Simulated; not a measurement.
**Habitual settings against a tight run: ZnS (P6_3mc, 28 atoms in the cell)**

Self-consistent single point.

```xyz
28
Lattice="3.8456 0.0000 0.0000 -1.9228 3.3303 0.0000 0.0000 0.0000 44.0317" Properties=species:S:1:pos:R:3 pbc="T T T"
Zn     1.9228     1.1101     3.1483
Zn     0.0000     2.2202    25.1641
Zn     0.0000     0.0000    28.3080
Zn     0.0000     0.0000     6.2921
Zn     0.0000     2.2202    34.5957
Zn     1.9228     1.1101    12.5799
Zn     0.0000     0.0000    15.7281
Zn     0.0000     0.0000    37.7440
Zn     1.9228     1.1101    40.8878
Zn     0.0000     2.2202    18.8720
Zn     0.0000     2.2202     9.4360
Zn     1.9228     1.1101    31.4518
Zn     0.0000     2.2202     0.0000
Zn     1.9228     1.1101    22.0158
S      0.0000     2.2202    21.2233
S      1.9228     1.1101    43.2391
S      0.0000     2.2202     2.3601
S      1.9228     1.1101    24.3759
S      1.9228     1.1101    14.9400
S      0.0000     2.2202    36.9558
S      0.0000     0.0000    18.0838
S      0.0000     0.0000    40.0997
S      1.9228     1.1101    33.8075
S      0.0000     2.2202    11.7917
S      0.0000     0.0000     8.6478
S      0.0000     0.0000    30.6637
S      1.9228     1.1101     5.5040
S      0.0000     2.2202    27.5198
```

Method: PBE, PAW files (plane waves).

Base settings: basis.ecutwfc = 420 eV; kpoints.mp_grid.grid = 7 7 1; hamiltonian.xc = pbe; hamiltonian.pseudopotentials = {kind: paw} (the program's default PAW files); scf.occupations.method = fermi_dirac; scf.occupations.width = 0.02 eV.

Tight run (finer mesh or higher cutoff; not a proven limit): basis.ecutwfc: 420 eV → 590 eV; kpoints.mp_grid.grid: 7 7 1 → 10 10 2; scf.convergence.dr2_threshold: default (1e-07 eV) → 1e-09 eV. It gave top of the valence band (on the code's own zero) 5.51 eV; gap on the k-point mesh 2.02 eV; pressure 0.08 GPa; largest force (vector length) 0.031 eV/Å.

Quick runs, as changes from the base:
- A: the base itself
- B: basis.ecutwfc: 420 eV → 250 eV; kpoints.mp_grid.grid: 7 7 1 → 3 3 3; scf.occupations.method: fermi_dirac → gaussian; scf.occupations.width: 0.02 eV → 0.5 eV
- C: basis.ecutwfc: 420 eV → 295 eV; kpoints.mp_grid.grid: 7 7 1 → 4 4 4; scf.occupations.method: fermi_dirac → cold; scf.occupations.width: 0.02 eV → 0.136 eV; scf.convergence.dr2_threshold: default (1e-07 eV) → 0.001 eV
- D: basis.ecutwfc: 420 eV → 210 eV; kpoints.mp_grid.grid: 7 7 1 → 2 2 2
- E: basis.ecutwfc: 420 eV → 210 eV; kpoints.mp_grid.grid: 7 7 1 → 4 4 4; scf.convergence.dr2_threshold: default (1e-07 eV) → 0.0001 eV

Dashes: time of B, D, E, under 30 s.

Gaps are read on each run's own mesh, which may miss the band edges.

The count of work is k-points × plane waves × bands × iterations; it is no time. Core times come from one kind of shared machine and are given to one figure; runs under 30 s give none.

Pressures in the table are the program's without its Pulay estimate, at a fixed set of plane waves; the tight run's value above holds the estimate.

The starting cell comes from a database of computed structures (which also holds hypothetical and non-ambient phases and stackings), without a prior relaxation at this level. Its lattice was rescaled by a random factor within 2.5 % of one.

| run | energy less tight (meV/atom) | pressure less tight (GPa) | largest miss in a force vector (eV/Å) | gap on the mesh less tight (eV) | count of work / tight | core time / tight (rough) |
|---|---|---|---|---|---|---|
| A | 2.7 | -0.06 | 0.000 | -0.002 | 0.13 | 0.1 |
| B | 613.1 | -28.76 | 0.051 | 0.108 | 0.045 | – |
| C | 83.6 | -5.21 | 0.015 | 0.022 | 0.082 | 0.1 |
| D | 2922.9 | -102.39 | 0.232 | 0.266 | 0.026 | – |
| E | 2582.8 | -103.05 | 0.018 | 0.329 | 0.056 | – |

Among the runs at the tight run's level, the energy misses run from 2.7 to 2922.9 meV/atom.

Left out of this page: 1 run of the series outside the window shown, repeating another row's setting, or not comparable.

Keys are those of the program.
